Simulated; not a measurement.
System: MgCdTe2 (P-4m2, No. 115, 4 atoms in the cell; start mp-1222011). Method: dielectric-dependent PBEsol hybrid (PAW).

Settings: plane-wave cutoff 460 eV, 6×6×4 k mesh (along the axes of the cell as run), Fermi–Dirac smearing 0.01 eV, exact-exchange fraction 0.143 as found, scalar-relativistic PAW data made under PBE.

Cell (relaxed with PBEsol):

```yaml
crystal:
  lattice:
    - [4.57904, 0.00000, 0.00000]
    - [0.00000, 4.57904, 0.00000]
    - [0.00000, 0.00000, 6.43997]
  atoms:
    - { symbol: Mg, position: [0.50000, 0.50000, 0.50000] }
    - { symbol: Cd, position: [0.00000, 0.00000, 0.00000] }
    - { symbol: Te, position: [0.00000, 0.50000, 0.25346] }
    - { symbol: Te, position: [0.50000, 0.00000, 0.74654] }
```

Q: Estimate the band gap that the calculation returns.

A: 
band gap: 2.24 eV (on the SCF k mesh)

Note: cell and atoms aren't relaxed at this level (pressure -0.3 GPa).

Spin–orbit coupling is not included; with these elements it can move the gap by several tenths of an eV or more.

Computed values are for the static lattice.

The result took very roughly 7 core-minutes.

A start named mp-… is a Materials Project structure, which need not be a measured phase.
